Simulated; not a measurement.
Formation energies of neutral defects against the elements (graphite for carbon, diatomic gases, S8), in rock-salt MgO (eV), each at one geometry relaxed with PBE and evaluated with PBE, r2SCAN. Cell and caveats: 64-site cell; 2×2×2 shifted k-points; charged states image-corrected; no Hubbard U; finite-size errors of tenths of an eV; flagged in the runs: for some of the defects a doubtful potential alignment, a strain field that reaches the edge of the cell.

| defect | x: PBE (eV) | y: r2SCAN (eV) |
|---|---|---|
| Ca on the Mg site | 0.44 | 0.28 |
| Zn on the Mg site | 2.79 | 2.83 |
| Mn on the Mg site | 3.05 | 2.33 |
| Cu on the Mg site | 4.98 | 4.99 |
| Si on the Mg site | 5.29 | 5.97 |
| O vacancy | 6.60 | 7.31 |
| H on the O site | 7.62 | 8.50 |
| C on the O site | 9.72 | 9.83 |
| Sc on the Mg site | 1.31 | ? |

### Question
Fit a straight line to the 8 complete rows and predict the last.

### Answer
Means: x = 5.061, y = 5.255; Sxx = 61.237, Sxy = 67.346. Slope 67.346 / 61.237 = 1.10, intercept 5.255 − 1.10 × 5.061 = -0.31 eV; the rows scatter by 0.48 eV about the line, and R² = 0.98. Prediction: -0.31 + 1.10 × 1.31 = 1.13 eV. The calculation gave 1.33 eV, 0.20 eV above the line, within its scatter.
